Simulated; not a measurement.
Ge (diamond structure), cut as [110] wire, round, centred on channel, 0.72 nm across, its surface passivated with hydrogen (Ge7H8 per period); geometry relaxed with PBE. The relaxation kept the symmetry of its start, so a lower minimum of less symmetry isn't excluded. The period along the axis is held at the bulk value. With PBE the gap on the k-mesh of the run is 2.14 eV. k-points: Γ-centred 1×1×7 mesh; occupations: Fermi-Dirac, 0.020 eV; spin polarisation not allowed. Scalar-relativistic, no spin-orbit coupling.

What gap does HSE06 give on the same geometry and mesh?

2.82 eV, wider by 0.69 eV.
